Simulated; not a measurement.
A junction of SrTiO3 and BaTiO3 (cubic perovskite type) with the (001) plane, the lattice of BaTiO3, an extra in-plane strain of -2 %, plain interfaces has a valence offset of -0.03 eV and a conduction offset of -0.13 eV (BaTiO3 less SrTiO3; cell of 4/4 layers).

Plane-wave PAW runs of the program at 420 eV without spin–orbit coupling: superlattices relaxed at PBE give the line-up of the potential, and HSE06 the edges of the strained bulks, on coarser meshes and at the points of PBE's edges. Conduction edges are the lowest valleys, and lattices are PBE's, which mostly lie over measured ones. Materials are held in the type named, stable or not, and perovskites are untilted by symmetry: the strained bulks are tetragonal but non-polar, so BaTiO3 lacks its ferroelectric distortion.

The pair is picked from cases where an offset moves by 0.05 eV or more; larger jumps than 0.2 eV per 1 % of strain, or 0.6 eV, are left out as doubtful line-ups.

Q: How do they change on going to an extra in-plane strain of 0 %, all else kept?

A: The valence offset moves by -0.08 eV to -0.11 eV, and the conduction offset stays within 0.05 eV, at -0.11 eV.
